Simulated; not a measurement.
Consider a 54-atom cell of (Al,Ga)(P,As) started in the zinc blende structure, site fractions Al 0.815, Ga 0.185, P 0.481, As 0.519, short-range order +0.02 among the nearest mixed sites of the first mixed sublattice (0 is random, a negative value favours unlike neighbours), space group P1 at the end. Its start:

```xyz
54
Lattice="0.0001 8.4351 8.4350 8.4346 0.0004 8.4347 8.4350 8.4353 0.0000" Properties=species:S:1:pos:R:3 pbc="T T T"
Al     0.0003    -0.1063    -0.0058
Al     2.7546     2.8671    -0.0585
Ga     5.6825     5.6861     0.0564
Al     2.8038    -0.1240     2.8131
Al     5.6883     2.8700     2.8824
Al     8.4417     5.6211     2.8111
Al     5.6791    -0.0458     5.5754
Al     8.4803     2.8503     5.5527
Ga    11.1993     5.5713     5.5664
Al    -0.0518     2.7634     2.8583
Al     2.8152     5.6244     2.8153
Al     5.6686     8.4797     2.7555
Al     2.8738     2.8670     5.6817
Al     5.6213     5.5272     5.6218
Al     8.4416     8.4231     5.5150
Al     5.5233     2.8107     8.4346
Al     8.4903     5.5678     8.3802
Ga    11.3087     8.4939     8.4915
Al     0.0071     5.7291     5.6343
Al     2.7079     8.4313     5.6238
Al     5.6092    11.2570     5.5146
Ga     2.8068     5.6191     8.4332
Al     5.5621     8.3780     8.4924
Ga     8.5071    11.3178     8.4989
Al     5.5622     5.6704    11.3052
Al     8.4415     8.4531    11.3588
Al    11.2439    11.2559    11.2472
As     1.4083     1.3692     1.4044
As     4.2320     4.1927     1.3957
P      7.0582     7.0330     1.4575
As     4.2027     1.3923     4.2001
P      7.0867     4.2458     4.2246
P      9.8249     6.9774     4.1964
As     7.0528     1.4281     7.0301
P      9.8378     4.2165     6.9572
As    12.6360     7.0078     7.0052
As     1.3731     4.2146     4.2531
As     4.2570     7.0674     4.2298
P      7.0001     9.8142     4.2060
P      4.2051     4.2587     7.0733
As     7.0327     7.0230     6.9999
As     9.8364     9.8351     7.0037
As     6.9825     4.2330     9.8524
As     9.8023     7.0525     9.8438
P     12.6559     9.8718     9.8931
P      1.4278     7.0076     7.0555
As     4.2097     9.8434     7.0006
As     7.0255    12.6653     6.9925
P      4.1843     6.9687     9.8393
As     7.0305     9.8194     9.8727
P      9.8842    12.6944     9.8697
P      7.0319     7.0085    12.6286
P      9.8501     9.8786    12.6495
P     12.6143    12.6554    12.6214
```

The mixing enthalpy is taken against the end members in the zinc blende type, relaxed in the same cell and mesh, weighted by the products of the site fractions.

Method: PBE (plane waves to 420 eV, PAW). Spin–orbit coupling is left out; PBE gaps are too small against experiment. Its k-point mesh 2×2×2 shifted by 0.5, 0.5, 0.5, Fermi–Dirac width 0.01 eV.

```tsv
end member	weight	volume per atom (Å³)	PBE gap (eV)
AlP	0.392	20.89	1.62
AlAs	0.422	23.50	1.48
GaP	0.089	20.88	1.53
GaAs	0.096	23.72	0.14
```

Question: Predict the alloy's volume, bond lengths, mixing enthalpy and gap.

Answer: 
| Property | Result |
|---|---|
| volume per atom | 22.20 Å³ |
| Al–As bonds (within 1.22 times the sum of covalent radii) | 2.463 Å on average, from 2.438 to 2.482 (46) |
| Al–P bonds (within 1.22 times the sum of covalent radii) | 2.401 Å on average, from 2.377 to 2.425 (42) |
| As–Ga bonds (within 1.22 times the sum of covalent radii) | 2.467 Å on average, from 2.455 to 2.486 (10) |
| Ga–P bonds (within 1.22 times the sum of covalent radii) | 2.412 Å on average, from 2.397 to 2.429 (10) |
| mixing enthalpy per site of the first mixed sublattice | 19 meV |
| departure of the mean lattice parameter from Vegard's line | under 0.15 %, inside the noise of the relaxations |
| PBE gap over the mesh and listed points off it | 1.46 eV |
